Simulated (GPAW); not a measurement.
**Short convergence ladders for Pb (Fm-3m, 1 atom in the cell)**

```
Pb
1.0
    0.00000     2.46758     2.46758
    2.46758     0.00000     2.46758
    2.46758     2.46758     0.00000
Pb
1
Direct
  0.00000   0.00000   0.00000
```

Base method: PBE, real-space grid, GPAW PAW datasets PBE (gpaw-data 1.0.1) run with GPAW.

Base settings: mode = fd; h = 0.2 Å; xc = PBE; kpts = 5 5 5; mesh shift (steps) = 0 0 0; occupations.name = methfessel-paxton; occupations.width = 0.1 eV; occupations.order = 0; nbands = -9; convergence.forces = 0.001 eV/Å.

Core times come from one kind of shared machine, to one figure; runs under 30 s give none.

**The k-point mesh**

Only quantities that move along the ladder and can be compared are tabulated.

| kpts | free energy less the last step's (meV/atom) | core time / last (rough) |
|---|---|---|
| 2 2 2 | -1714.18 | – |
| 4 4 4 | 160.14 | – |
| 5 5 5 | 27.73 | – |
| 7 7 7 | -9.84 | 0.3 |
| 9 9 9 | -18.76 | 0.6 |
| 11 11 11 | -5.88 | 0.7 |
| 13 13 13 | 0.00 | 1 |

Coarsest kpts that holds the free energy within 5 meV/atom: not settled: the last two steps still differ by 5.9 meV/atom, over half the tolerance, so the ladder does not show it.

**The k-point mesh at a smearing width of 0.3 eV**

In this ladder: occupations.width = 0.3 eV.

Only quantities that move along the ladder and can be compared are tabulated.

```tsv
kpts	free energy less the last step's (meV/atom)	core time / last (rough)
4 4 4	145.19	–
6 6 6	89.07	0.1
9 9 9	-14.30	0.2
13 13 13	0.29	0.5
18 18 18	0.00	1
```

Coarsest kpts that holds the free energy within 5 meV/atom of the last step, with all finer ones: 13 13 13; the step before is off by 14 meV/atom.

**The width of cold smearing**

In this ladder: kpts = 8 8 8; occupations.name = marzari-vanderbilt; occupations.order = default.

Narrow widths need finer meshes than wide ones, so the last steps can hold mesh noise.

Only quantities that move along the ladder and can be compared are tabulated; pressure and forces are left out, as mesh noise rules them at narrow widths.

| occupations.width | free energy less the last step's (meV/atom) |
|---|---|
| 1 eV | 4.39 |
| 0.5 eV | 2.25 |
| 0.3 eV | 1.95 |
| 0.1 eV | 0.00 |

Widest occupations.width that holds the free energy within 1 meV/atom: not settled: the last two steps still differ by 2.0 meV/atom, over half the tolerance, so the ladder does not show it.

On the base run: the starting cell has typed, rounded lattice constants, without a prior relaxation at this level. Its lattice was rescaled by up to half a per cent. Without a gap this mesh is coarse (it stands for a supercell whose shortest vector is 17 Å).

Left out of this page: the runs on a compressed cell, and 2 runs of the series outside the window shown, repeating another row's setting, or not comparable.
